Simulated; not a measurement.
```yaml
crystal:
  lattice:
    - [4.40354, 0.00000, 0.00000]
    - [0.00000, 6.21988, 0.00000]
    - [0.00000, 0.00000, 32.84445]
  atoms:
    - { symbol: Al, position: [0.00000, 0.97914, 0.00064] }
    - { symbol: Sb, position: [0.50000, 0.22066, 0.00376] }
    - { symbol: Al, position: [0.50000, 0.47513, 0.06941] }
    - { symbol: Sb, position: [0.00000, 0.72358, 0.06743] }
    - { symbol: Al, position: [0.00000, 0.97373, 0.13492] }
    - { symbol: Sb, position: [0.50000, 0.22332, 0.13582] }
    - { symbol: Al, position: [0.50000, 0.47431, 0.20241] }
    - { symbol: Sb, position: [0.00000, 0.72435, 0.20241] }
    - { symbol: Al, position: [0.00000, 0.97373, 0.26990] }
    - { symbol: Sb, position: [0.50000, 0.22332, 0.26900] }
    - { symbol: Al, position: [0.50000, 0.47513, 0.33541] }
    - { symbol: Sb, position: [0.00000, 0.72358, 0.33739] }
    - { symbol: Al, position: [0.00000, 0.97914, 0.40418] }
    - { symbol: Sb, position: [0.50000, 0.22066, 0.40106] }
    - { symbol: Hg, position: [0.50000, 0.48911, 0.46719] }
    - { symbol: Te, position: [0.00000, 0.78127, 0.47591] }
    - { symbol: Hg, position: [0.00000, 0.02604, 0.55252] }
    - { symbol: Te, position: [0.50000, 0.30309, 0.54893] }
    - { symbol: Hg, position: [0.50000, 0.50991, 0.62589] }
    - { symbol: Te, position: [0.00000, 0.79198, 0.62661] }
    - { symbol: Hg, position: [0.00000, 0.01311, 0.70241] }
    - { symbol: Te, position: [0.50000, 0.29428, 0.70241] }
    - { symbol: Hg, position: [0.50000, 0.50991, 0.77893] }
    - { symbol: Te, position: [0.00000, 0.79198, 0.77821] }
    - { symbol: Hg, position: [0.00000, 0.02604, 0.85230] }
    - { symbol: Te, position: [0.50000, 0.30309, 0.85590] }
    - { symbol: Hg, position: [0.50000, 0.48911, 0.93763] }
    - { symbol: Te, position: [0.00000, 0.78127, 0.92891] }
```

The numbers are results of PBE (plane waves to 420 eV, PAW), not measurements. Spin–orbit coupling is left out; with elements this heavy it can move edges by tenths of an eV. Its k-point mesh 7×5×1, Fermi–Dirac width 0.01 eV.

Q: This cell holds two materials in layers. Name them, and give its gap.

A: A (110) superlattice of 7 layers of AlSb and 7 of HgTe (both in the zinc blende type), in-plane lattice that of AlSb; the cell holds Al7Sb7Hg7Te7; the substrate's cell, relaxed on its own mesh, departs from cubic by 0.1 %.
PBE gap of the superlattice over the mesh and listed points off it: under 0.05 eV
